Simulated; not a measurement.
Antifluorite Rb₂S was calculated with revPBE (plane waves, PAW).

Numerical settings: plane-wave cutoff 520 eV, 8×8×8 k mesh, Fermi–Dirac smearing 0.01 eV, scalar-relativistic PAW data made under PBE.

Cell (relaxed at this level):

```
CELL_PARAMETERS angstrom
      0.00000     3.99042     3.99042
      3.99042     0.00000     3.99042
      3.99042     3.99042     0.00000
ATOMIC_POSITIONS crystal
  Rb 0.25000 0.25000 0.25000
  Rb 0.75000 0.75000 0.75000
  S  0.00000 0.00000 0.00000
```

Problem. What does this level give for the bulk modulus B0, band gap, smallest direct gap on the k points sampled and pressure derivative B′ of the bulk modulus?

Solution. 
- bulk modulus B0 = 13.4 GPa
- band gap = 2.07 eV
- smallest direct gap on the k points sampled = 2.35 eV
- pressure derivative B′ of the bulk modulus = 4.4

Note: the cell is over a tenth larger than the published one: the level's own overestimate first of all, though another phase or state, or a fault of the published cell, is possible.

Spin–orbit coupling is not included.

Computed values are for the static lattice.

The program is an electronic-structure code.
